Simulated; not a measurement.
InBiN₂ (model structure, started from the ScAlN2 type, P3m1, No. 156, 4 atoms in the cell) was calculated with HSE06 (plane waves, PAW).

Run with plane-wave cutoff 460 eV, 9×9×4 k mesh (along the axes of the cell as run), Fermi–Dirac smearing 0.05 eV, scalar-relativistic PAW data made under PBE.

Cell (relaxed with PBEsol):

```cif
data_BiInN2
_chemical_formula_sum 'Bi1 N2 In1'
_space_group_name_H-M_alt 'P 1'
_space_group_IT_number 1
_cell_length_a 3.60618
_cell_length_b 3.60618
_cell_length_c 6.35403
_cell_angle_alpha 90.000
_cell_angle_beta 90.000
_cell_angle_gamma 120.000
loop_
_space_group_symop_operation_xyz
  'x, y, z'
loop_
_atom_site_label
_atom_site_type_symbol
_atom_site_fract_x
_atom_site_fract_y
_atom_site_fract_z
_atom_site_occupancy
Bi1 Bi 0.33333 0.66667 0.00543 1
N1 N 0.33333 0.66667 0.41034 1
In1 In 0.66667 0.33333 0.50451 1
N2 N 0.66667 0.33333 0.84972 1
```

Question: Predict the band gap and direct gap at Γ.

Answer: 
- band gap: 0.18 eV (on the SCF k mesh)
- direct gap at Γ: 2.10 eV

Note: PBE has no gap here, and a hybrid on a coarse mesh can open a false one; the relaxation could raise the start's symmetry but not lower it, so the cell can be a saddle point; cell and atoms aren't relaxed at this level (largest force component 0.29 eV/Å).

Spin–orbit coupling is not included; it can close the smallest gap of 0.18 eV.

The computed numbers hold no vibrational or temperature effects.

A model structure was made by putting elements into a prototype or built by hand; it is no filed structure, need not be a known phase, and can be a saddle point held by its symmetry.
